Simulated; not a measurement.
# PBE against PBEsol: ZnCu2GeS4, Ge → Sn

Start from ZnCu$_{2}$GeS$_{4}$ (space group I-4, No. 82; a = 5.3598 Å, c = 10.6502 Å).

(Cell as relaxed with PBE.)

Levels (PAW): PBE (420 eV, no spin-orbit coupling); PBEsol (420 eV, no spin-orbit coupling).

Each level relaxes its own structure.

| base | PBE | PBEsol |
|---|---|---|
| volume per atom | 19.12 Å³ | 18.18 Å³ |
| lattice parameter a | 5.360 Å | 5.267 Å |
| band gap | 0.47 eV | 0.60 eV |

Perturbation: Sn takes the place of Ge on all its sites; the structure is relaxed again.

```
quantity                           PBE  PBEsol
-----------------------------  -------  ------
shortest interatomic distance  2.317 Å       ?
c/a ratio                        2.000       ?
```

Question: Predict the PBEsol column.

Answer: 
- shortest interatomic distance, PBEsol: 2.272 Å
- c/a ratio, PBEsol: 2.001

PBE's shortest interatomic distance lies 0.045 Å above PBEsol's (2.0 %). Neither level is exact; PBEsol is the comparison here, not a measurement.

No phonon test of stability was made. All final runs are without spin polarisation.
